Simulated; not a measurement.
**(AlAs)4/(GaAs)5 zinc blende (111) superlattice on InP**

A (111) superlattice of 4 double layers of AlAs and 5 of GaAs (both in the zinc blende type), in-plane lattice that of InP; the cell holds Al4As9Ga5.

Methods: PBE (plane waves to 420 eV, PAW); HSE06 (plane waves to 420 eV, PAW); HSE06 with spin-orbit coupling (plane waves to 420 eV, PAW). Geometries and values that name no level are of the first. Values not marked SOC have no spin–orbit coupling; PBE gaps are too small against experiment. Its k-point mesh 9×9×1, Fermi–Dirac width 0.01 eV. HSE06 ran on meshes of its own (6×6×1); its edges and gaps are taken over the mesh and over extra points off it, mostly where PBE has its edges.

| Item | Value |
|---|---|
| period | 29.34 Å |
| in-plane lattice vector | 4.214 Å |
| strain of bulk AlAs held on this lattice, in plane and along the normal | +4.04 %, then -1.83 % |
| strain of bulk GaAs held on this lattice, in plane and along the normal | +3.73 %, then -1.45 % |
| PBE gap of the superlattice over the mesh and listed points off it | 0.19 eV |
| slope of the mean potential energy in AlAs | +0.4 MV/cm × e |
| slope of the mean potential energy in GaAs | -0.6 MV/cm × e |
| HSE06 gap of the superlattice over the mesh and listed points off it | 0.80 eV |
| HSE06+SOC gap of the superlattice over the mesh and listed points off it | 0.74 eV |

```
CELL_PARAMETERS angstrom
      4.21436     0.00000     0.00000
     -2.10718     3.64974     0.00000
      0.00000     0.00000    29.33755
ATOMIC_POSITIONS crystal
  Al 0.00000 0.00000 0.99919
  As 0.00000 0.00000 0.08392
  Al 0.33333 0.66667 0.11000
  As 0.33333 0.66667 0.19465
  Al 0.66667 0.33333 0.22072
  As 0.66667 0.33333 0.30537
  Al 0.00000 0.00000 0.33127
  As 0.00000 0.00000 0.41583
  Ga 0.33333 0.66667 0.44244
  As 0.33333 0.66667 0.52730
  Ga 0.66667 0.33333 0.55373
  As 0.66667 0.33333 0.63870
  Ga 0.00000 0.00000 0.66517
  As 0.00000 0.00000 0.75015
  Ga 0.33333 0.66667 0.77662
  As 0.33333 0.66667 0.86156
  Ga 0.66667 0.33333 0.88818
  As 0.66667 0.33333 0.97335
```
